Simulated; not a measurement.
# GaP, response to strain

The parent structure is GaP in the zinc blende structure (space group F-43m, No. 216).

```
CELL_PARAMETERS angstrom
      0.00000     2.75299     2.75299
      2.75299     0.00000     2.75299
      2.75299     2.75299     0.00000
ATOMIC_POSITIONS crystal
  Ga 0.00000 0.00000 0.00000
  P  0.25000 0.25000 0.25000
```

Cartesian axes are those of the cell as printed.

Strains are applied to the cell and any free atomic positions relax; under biaxial strain the out-of-plane vector relaxes too.

Level of theory: PBE, PAW, 420 eV (spin-orbit coupling left out).

Notes on the quantities. energy relative to the base: free energy F; pressure: mean of the normal stresses, compression positive.

```json
[
 {"change": "base", "energy relative to the base": "0 meV/atom", "band gap": "1.58 eV", "electron mass": "0.10 mₑ (at Γ)", "pressure": "0.01 GPa"},
 {"change": "biaxial strain −3.00 %, plane normal [001], relaxed out of plane", "energy relative to the base": "+17 meV/atom", "band gap": "1.32 eV", "electron mass": "0.97 mₑ along k, 0.23 mₑ across (off the special points)", "pressure": "2.98 GPa"},
 {"change": "biaxial strain −2.50 %, plane normal [001], relaxed out of plane", "energy relative to the base": "+12 meV/atom", "band gap": "1.38 eV", "electron mass": "0.99 mₑ along k, 0.23 mₑ across (off the special points)", "pressure": "2.44 GPa"},
 {"change": "biaxial strain −1.00 %, plane normal [001], relaxed out of plane", "energy relative to the base": "+1.8 meV/atom", "band gap": "1.54 eV", "electron mass": "1.0 mₑ along k, 0.23 mₑ across (off the special points)", "pressure": "0.93 GPa"},
 {"change": "biaxial strain −0.50 %, plane normal [001], relaxed out of plane", "energy relative to the base": "+0.4 meV/atom", "band gap": "1.58 eV", "electron mass": "1.8 mₑ along k, 0.13 mₑ across (at L)", "pressure": "0.46 GPa"},
 {"change": "biaxial strain +1.00 %, plane normal [001], relaxed out of plane", "energy relative to the base": "+1.7 meV/atom", "band gap": "1.42 eV", "electron mass": "0.096 mₑ (at Γ)", "pressure": "-0.86 GPa"},
 {"change": "biaxial strain +1.50 %, plane normal [001], relaxed out of plane", "energy relative to the base": "+3.8 meV/atom", "band gap": "1.34 eV", "electron mass": "0.093 mₑ (at Γ)", "pressure": "-1.27 GPa"},
 {"change": "biaxial strain +2.00 %, plane normal [001], relaxed out of plane", "energy relative to the base": "+6.7 meV/atom", "band gap": "1.26 eV", "electron mass": "–", "pressure": "-1.66 GPa"},
 {"change": "biaxial strain +2.50 %, plane normal [001], relaxed out of plane", "energy relative to the base": "+10 meV/atom", "band gap": "1.18 eV", "electron mass": "0.084 mₑ out of plane, 0.089 mₑ in plane (at Γ)", "pressure": "-2.04 GPa"},
 {"change": "biaxial strain +3.00 %, plane normal [001], relaxed out of plane", "energy relative to the base": "+15 meV/atom", "band gap": "1.11 eV", "electron mass": "0.080 mₑ out of plane, 0.087 mₑ in plane (at Γ)", "pressure": "-2.41 GPa"}
]
```

Effective masses come from finite differences of ±0.01 Å⁻¹. Along k means along the line from Γ to the band edge. No phonon test of stability was made. Labels are those of the standard path for the cell's own space group.
